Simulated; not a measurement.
Here is the system:

End structure of the (100) surface of germanium, from a spin-polarised start, 2 pairs of surface atoms bonded, Cl on both atoms of one pair (paired Ge at depth 0.0 Å) alone (bottom of the slab: built like the top, H on every dangling bond, free):

```yaml
crystal:
  lattice:
    - [8.14587, 0.00000, 0.00000]
    - [0.00000, 8.14587, 0.00000]
    - [0.00000, 0.00000, 31.50000]
  atoms:
    - { symbol: Ge, position: [0.00081, 0.90522, 0.31252] }
    - { symbol: Ge, position: [0.00106, 0.59492, 0.31256] }
    - { symbol: Ge, position: [0.49935, 0.90530, 0.31260] }
    - { symbol: Ge, position: [0.49958, 0.59484, 0.31264] }
    - { symbol: Ge, position: [0.25017, 0.51427, 0.35317] }
    - { symbol: Ge, position: [0.24994, 0.98601, 0.35310] }
    - { symbol: Ge, position: [0.75049, 0.51417, 0.35241] }
    - { symbol: Ge, position: [0.75012, 0.98612, 0.35234] }
    - { symbol: Ge, position: [0.25019, 0.24997, 0.39538] }
    - { symbol: Ge, position: [0.25032, 0.75031, 0.40310] }
    - { symbol: Ge, position: [0.75013, 0.25001, 0.39445] }
    - { symbol: Ge, position: [0.75028, 0.75035, 0.40215] }
    - { symbol: Ge, position: [0.50213, 0.74986, 0.44650] }
    - { symbol: Ge, position: [0.50205, 0.25025, 0.44223] }
    - { symbol: Ge, position: [0.99840, 0.74985, 0.44646] }
    - { symbol: Ge, position: [0.99819, 0.25014, 0.44220] }
    - { symbol: Ge, position: [0.50000, 0.50000, 0.49008] }
    - { symbol: Ge, position: [0.50000, 0.00000, 0.49008] }
    - { symbol: Ge, position: [0.00000, 0.50000, 0.49008] }
    - { symbol: Ge, position: [0.00000, 0.00000, 0.49008] }
    - { symbol: Ge, position: [0.75008, 0.00235, 0.53799] }
    - { symbol: Ge, position: [0.74899, 0.49727, 0.53738] }
    - { symbol: Ge, position: [0.25079, 0.00286, 0.53413] }
    - { symbol: Ge, position: [0.24955, 0.49747, 0.53376] }
    - { symbol: Ge, position: [0.75387, 0.74793, 0.58415] }
    - { symbol: Ge, position: [0.75405, 0.25162, 0.58539] }
    - { symbol: Ge, position: [0.24435, 0.74872, 0.57766] }
    - { symbol: Ge, position: [0.24462, 0.25178, 0.57913] }
    - { symbol: Ge, position: [0.01070, 0.26755, 0.63018] }
    - { symbol: Ge, position: [0.01079, 0.73210, 0.62903] }
    - { symbol: Ge, position: [0.49186, 0.24830, 0.62810] }
    - { symbol: Ge, position: [0.49083, 0.74975, 0.62675] }
    - { symbol: Ge, position: [0.07773, 0.99887, 0.66482] }
    - { symbol: Ge, position: [0.06331, 0.50153, 0.68325] }
    - { symbol: Ge, position: [0.39311, 0.99790, 0.66615] }
    - { symbol: Ge, position: [0.36064, 0.49949, 0.65616] }
    - { symbol: H, position: [0.00239, 0.97040, 0.26608] }
    - { symbol: H, position: [0.00260, 0.52946, 0.26615] }
    - { symbol: H, position: [0.49799, 0.97042, 0.26615] }
    - { symbol: H, position: [0.49809, 0.52947, 0.26622] }
    - { symbol: Cl, position: [0.00045, 0.99599, 0.73176] }
    - { symbol: Cl, position: [0.48856, 0.99539, 0.73136] }
```

Slab: 42 atoms, 15.2 Å thick at the start with caps and adatoms; k 4x4x1, smearing 0.025 eV, dipole-corrected; 4 atoms held, the rest relaxed; no symmetry held; spin-polarised from one start with parallel moments (other orders not tried), no spin-orbit, no U. The starting moment vanished. It is one candidate, not shown to be the stable structure of the face.

Task: Give the highest filled level below the top vacuum level at the level PBE.

Result: 5.69 eV

Task: What is the computed gap of the slab on its k-mesh (PBE)?

Result: 0.36 eV
